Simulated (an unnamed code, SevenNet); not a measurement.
HgTe (P3₂21, No. 154, 6 atoms in the cell; start mp-1071269; a measured phase of this formula has another space group): volume per atom by level of theory

No measured value is used here.

```
level (code)           value (Å³/atom)
---------------------  ---------------
SevenNet-0                       33.16
LDA (unnamed code)                         ?
PBE (unnamed code)                     33.67
PBE-D4 (unnamed code)                      ?
r²SCAN (unnamed code)                  32.68
r²SCAN-D4 (unnamed code)               31.46
r²SCAN+rVV10 (unnamed code)            30.83
```

**Question.** Fill in the missing entries.

**Answer.** 
- LDA (unnamed code), value (Å³/atom): 28.59
- PBE-D4 (unnamed code), value (Å³/atom): 30.22

Density-functional levels without +SOC have no spin–orbit coupling. SevenNet-0, LDA, PBE, PBE-D4, r²SCAN, r²SCAN-D4, r²SCAN+rVV10: the relaxation could not lower the start's symmetry, so the cell can be a saddle point above a distorted one. The unnamed code's density-functional and Hartree–Fock values are scalar-relativistic unless marked +SOC, with PAW data made under PBE.

Machine-learned potentials (SevenNet-0) are trained on DFT data: a solid inside that data is no test of them.

A start named mp-… is a Materials Project structure, which need not be a measured phase.
